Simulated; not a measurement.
Band offset of BeTe/CdS (001) on CdS by the potential line-up, from a (001) superlattice of 6 double layers of BeTe and 6 of CdS (both in the zinc blende type), in-plane lattice that of CdS; the last plane of CdS is replaced by that of BeTe, so both interfaces are alike; the cell holds Be6Te7Cd6S5 (CdS held in this type, which need not be the stable form). Offsets are the edge of CdS less that of BeTe.

Levels used, each named beside its values: PBE (plane waves to 420 eV, PAW); HSE06 (plane waves to 420 eV, PAW). Geometries and values that name no level are of the first. No spin–orbit coupling; with elements this heavy it can move edges by tenths of an eV. Its k-point mesh 6×6×1, Fermi–Dirac width 0.01 eV. HSE06 ran on meshes of its own (5×5×4); its edges and gaps are taken over the mesh and over extra points off it, mostly where PBE has its edges.

```tsv
quantity (eV)	BeTe	CdS
valence edge over the bulk's mean potential (HSE06)	0.368	0.264
conduction edge over the same (HSE06)	2.631	2.308
```

In the superlattice the mean electrostatic potential energy in CdS lies -1.125 eV against that in BeTe (PBE).

Q: Work out the offsets and the type of alignment.

A: Valence: 0.264 − (0.368) + (-1.125) = -1.229 eV. Conduction: 2.308 − (2.631) + (-1.125) = -1.448 eV. The junction is type II (staggered).
